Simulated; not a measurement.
## NH3 on the (0001) surface of 4H silicon carbide (H on every top atom; a constructed slab, bottom: 1 H on 1 bottom sites), one in a cell of 33 Å², started at the site 'hollow H-H-H over C at depth 2.1 Å'

Host crystal: 4H silicon carbide, with a band gap (PBE, scalar-relativistic without spin-orbit coupling).

These are PBE with D3(BJ) dispersion (plane waves to 420 eV, PAW) values and carry that method's errors.

Set-up: 44 atoms, 10.8 Å thick at the start with caps and adatoms under the adsorbate (thin: gaps and levels are the slab's own); mesh 4x4x1; 0.01 eV smearing; dipole correction on; 20 atoms held, the rest relaxed; symmetry of the start imposed; no spin, no spin-orbit, no U. At the end no host atom lies within bonding distance. In D3-corrected PBE this state lies 0.07 eV over the lowest of the starts that converged ('bridge H-H (span 3.1 Å)').

- adsorption energy against NH3(g): -0.069 eV
- change of the step from the bottom to the top vacuum level, against the clean slab: -1.44 eV
- energy released by relaxation: 0.58 eV
- height of the binding atom over the mean of the host atoms within 0.3 Å of the top one: 2.338 Å
- nearest host atoms of the binding atom: H at 2.95 Å, H at 2.95 Å, H at 2.95 Å
- largest move of a host atom: 0.04 Å
- cost: roughly 4 core-minutes

A negative adsorption energy means that the adsorbate is more stable on the surface than in its reference.
